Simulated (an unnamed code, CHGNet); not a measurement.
For Ta₅Si₃ (I4/mcm, No. 140), the machine-learned potential CHGNet 0.3.0 (trained on PBE and PBE+U data) gives:

```
Quantity               Value
------------------  --------
lattice constant a   6.597 Å
c axis length       11.800 Å
```

What does PBE (unnamed code, PAW) give for the same quantities?


- lattice constant a: 6.556 Å (falls by 0.6 %)
- lattice parameter c: 11.932 Å (rises by 1.1 %)

Changes are worked out from the printed values.

Unless a cell is named, each level is at its own relaxed cell (CHGNet 0.3.0 16.05, PBE 16.03 Å³/atom).

Levels without +SOC leave out spin–orbit coupling, which shifts energies and cells of such heavy elements.

The unnamed code's density-functional and Hartree–Fock values are scalar-relativistic unless marked +SOC, with PAW data made under PBE.
